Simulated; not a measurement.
System: F vacancy in RbAlF4 (P4/mmm) (charge state +1). Computed with PBE, PAW (plane waves to 420 eV).

108-site cell at the relaxed PBE lattice, the Γ point alone, smearing 0.01 eV, spin-restricted, no finite-size correction. Energies are static. The charge state is imposed; whether it is stable for some Fermi level was not computed. Forms of the defect that were not tried may lie lower.

Barriers: single points on a 2×2×2 k-point mesh shifted by half a step at the bands' geometries.

A. one F atom jumps into the vacancy from a nearby F site; the atom moves 2.52 Å along (0.00, 0.00, -0.39) of the unit cell; the moving atom starts with neighbours Al at 1.83 Å and ends with Al at 1.83 Å; saddle order not checked, on a symmetry element.
B. one F atom jumps into the vacancy from a nearby F site (strongly reconstructed ends); the atom moves 2.74 Å along (0.52, -0.52, 0.04) of the unit cell; at the start one F stands and one F stands off the lattice site; at the end one F stands and one F stands off the lattice site; the moving atom starts with neighbours Al at 1.83, Al at 1.89 Å and ends with Al at 1.83, Al at 1.89 Å; saddle order not checked, on a symmetry element.

A band can be held on a symmetry element, so unchecked saddle points there may be too high.

Problem. Order them by forward barrier (lowest first) at the level PBE, PAW.

Solution. B (0.53 eV), A (0.78 eV)
